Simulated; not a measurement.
Take CsPbCl₃ in the cubic perovskite structure (space group Pm-3m, No. 221; a = 5.736 Å) as the base. Axes: x, y, z lie along the cube axes.

Calculations: PBE, without spin-orbit coupling.

Strains are applied to the cell and any free atomic positions relax; under biaxial strain the out-of-plane vector relaxes too.

One change was made to it. Results:

The hole mass goes from 0.22 mₑ (at R) to 0.19 mₑ along k, 0.22 mₑ across (at R); the volume per atom shrinks by 0.68 Å³ to 37.06 Å³; the energy rises by 3.5 meV/atom.

### Question
Which of these changes matches the shifts?
A. biaxial strain −1.50 %, plane normal [111], relaxed out of plane
B. biaxial strain −2.50 %, plane normal [111], relaxed out of plane
C. biaxial strain −2.00 %, plane normal [111], relaxed out of plane

### Answer
B, biaxial strain −2.50 %, plane normal [111], relaxed out of plane. For comparison, the energy relative to the base in the other runs: biaxial strain −2.00 %, plane normal [111], relaxed out of plane gives +2.2 meV/atom; biaxial strain −1.50 %, plane normal [111], relaxed out of plane gives +1.2 meV/atom.

With Pb present, leaving out spin-orbit coupling can change the band edges. The levels and masses belong to the bands next to the band gap. Masses are band curvatures over ±0.01 Å⁻¹ around the edge. Along k means along the line from Γ to the band edge. No phonon test of stability was made. Many cubic perovskites are stable only at high temperature; tilts and polar distortions were not tested. This is not the structure that CsPbCl3 has at room temperature and ambient pressure.
